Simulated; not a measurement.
Energy of TiSi (space group No. 187) less that of TiSi (space group No. 62), by level of theory

No measured value is used here.

```tsv
level (code)	value (meV/atom)
PBE	289
PBEsol	285
PBE-D3(BJ)	290
r²SCAN	333
```

TiSi (space group No. 187) is a hypothetical cell of the tungsten carbide (WC) type. Each level is taken at its own relaxed cell. The program's density-functional and Hartree–Fock values are scalar-relativistic unless marked +SOC, with PAW data made under PBE.

The program is an electronic-structure code.
